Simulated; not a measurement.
The parent structure is TiB2 (space group P6/mmm, No. 191; a = 3.0324 Å, c = 3.2238 Å; relaxed with 0.1 eV smearing). Axes: x lies along a and z along c of the hexagonal cell.

Computed with Kohn–Sham DFT with the PBE functional, run with PAW and 420 eV plane waves, spin-orbit coupling left out.

Base values:

The pressure is 0.0 GPa and the shortest interatomic distance is 3.308 bohr.

Perturbation: tensor shear ε_xz = +2.00 % (engineering shear γ = 0.0400); the atoms relax in the strained cell.

Problem. What happens to the energy relative to the base?

Solution. The energy goes up by 11 meV/atom.

Problem. How does this affect the pressure?

Solution. The pressure (mean of the normal stresses, compression positive) goes from zero to 0.5 GPa.

Problem. Predict the new shortest interatomic distance.

Solution. The shortest interatomic distance hardly moves (3.308 bohr against 3.309 bohr).

No phonon test of stability was made. The final runs are not spin-polarised.
